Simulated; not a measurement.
A structure of TiB2 (0 0 1) on rock-salt MgO (1 1 1) (film strained to the substrate, started from cuts of the bulks and a machine-learned relaxation) off equilibrium:

```
CELL_PARAMETERS angstrom
      3.00776     0.00000     0.01223
      1.50388     2.60480    -0.00970
     -0.27407    -1.23752    24.99189
ATOMIC_POSITIONS crystal
  Mg 0.76659 0.14359 0.05133
  Mg 0.04371 0.55426 0.15295
  Mg 0.35534 0.94137 0.25080
  Mg 0.67245 0.32440 0.34946
  Mg 0.99332 0.70434 0.44773
  Mg 0.32710 0.08217 0.54850
  O  0.38953 0.86037 0.10496
  O  0.69816 0.24891 0.20222
  O  0.01379 0.63319 0.30012
  O  0.33181 0.01458 0.39799
  O  0.65416 0.39416 0.49525
  Ti 0.31211 0.14669 0.68454
  B  0.98703 0.78169 0.61991
  B  0.65275 0.44899 0.62023
  Ti 0.29822 0.21062 0.81528
  B  0.97395 0.84447 0.75074
  B  0.64057 0.51119 0.75078
  Ti 0.23909 0.29601 0.94269
  B  0.93713 0.91983 0.88078
  B  0.60366 0.58663 0.88090
```

Computed with PBE (plane waves to 420 eV, PAW). Scalar-relativistic, without spin–orbit coupling; the runs are not spin-polarised. Its k-point mesh 12×12×1, Fermi–Dirac width 0.05 eV.

Question: What forces act on the atoms (eV/Å, in the order given), and what is the pressure?

Answer: 
```tsv
atom	Fx	Fy	Fz
Mg1	-0.040	0.033	0.364
Mg2	0.018	-0.012	0.192
Mg3	0.008	-0.008	0.293
Mg4	0.005	-0.008	-0.089
Mg5	0.012	0.000	-0.271
Mg6	-0.029	-0.005	-0.666
O7	0.086	-0.036	-0.810
O8	0.021	-0.018	-0.234
O9	0.002	-0.009	-0.094
O10	0.016	-0.005	0.141
O11	0.009	0.010	0.727
Ti12	0.046	-0.012	0.358
B13	-0.006	0.007	-0.098
B14	0.069	-0.038	0.260
Ti15	-0.334	0.192	0.021
B16	-0.030	0.021	-0.157
B17	-0.025	0.017	-0.168
Ti18	0.300	-0.204	0.345
B19	-0.065	0.038	-0.042
B20	-0.064	0.036	-0.070
```

Pressure: 1.05 GPa.
